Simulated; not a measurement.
```
CELL_PARAMETERS angstrom
     -4.42129     4.42129     4.42018
      4.42129    -4.42129     4.42018
      4.42130     4.42130    -4.42018
ATOMIC_POSITIONS crystal
  Al 0.00067 0.25067 0.75152
  Al 0.99918 0.50069 0.49985
  Al 0.00089 0.74932 0.25001
  Al 0.24931 0.00088 0.74999
  Al 0.00239 0.00055 0.00000
  Al 0.25069 0.24918 0.49985
  Al 0.24915 0.49915 0.24848
  Ga 0.49906 0.74906 0.74834
  Al 0.24787 0.74915 0.00000
  Al 0.49933 0.00084 0.50015
  Al 0.49932 0.25089 0.25001
  Al 0.75088 0.49931 0.74999
  Al 0.49915 0.49787 0.00000
  Al 0.75084 0.74933 0.50015
  Ga 0.75072 0.00072 0.25166
  Al 0.75055 0.25239 0.00000
  N  0.25027 0.50027 0.00000
  N  0.24331 0.75079 0.75050
  N  0.24927 0.99927 0.50000
  N  0.49973 0.24881 0.00000
  N  0.25018 0.25071 0.25049
  N  0.50079 0.49331 0.75050
  N  0.49981 0.74981 0.49196
  N  0.75699 0.00699 0.00000
  N  0.49280 0.00028 0.24950
  N  0.75023 0.24970 0.74951
  N  0.74927 0.49927 0.50000
  N  0.99881 0.74973 0.00000
  N  0.75028 0.74280 0.24950
  N  0.99970 0.00023 0.74951
  N  0.00785 0.25785 0.50804
  N  0.00071 0.50018 0.25049
```

The mixing enthalpy is taken against the end members in the zinc blende type (which need not be the stable form of AlN and GaN), relaxed in the same cell and mesh.

The numbers are results of PBE (plane waves to 420 eV, PAW), not measurements. No spin–orbit coupling; PBE gaps are too small against experiment. Its k-point mesh 3×3×3, Fermi–Dirac width 0.01 eV.

**Question.** Give the composition and order of this alloy cell, and its volume, bond lengths, mixing enthalpy and gap.

**Answer.** A 32-atom cell of (Al,Ga)N started in the zinc blende structure, site fractions Al 0.875, Ga 0.125, short-range order -0.05 in the first shell of the mixed sites (0 is random, a negative value favours unlike neighbours), space group Fmm2 at the end, an ordered arrangement that its symmetry holds.
| Property | Result |
|---|---|
| volume per atom | 10.80 Å³ |
| Al–N bonds | 1.907 Å on average, from 1.896 to 1.912 (56) |
| Ga–N bonds | 1.966 Å on average, from 1.960 to 1.968 (8) |
| mixing enthalpy per site of the mixed sublattice | 2 meV |
| departure of the mean lattice parameter from Vegard's line | under 0.15 %, inside the noise of the relaxations |
| PBE gap over the mesh and listed points off it | 3.30 eV |
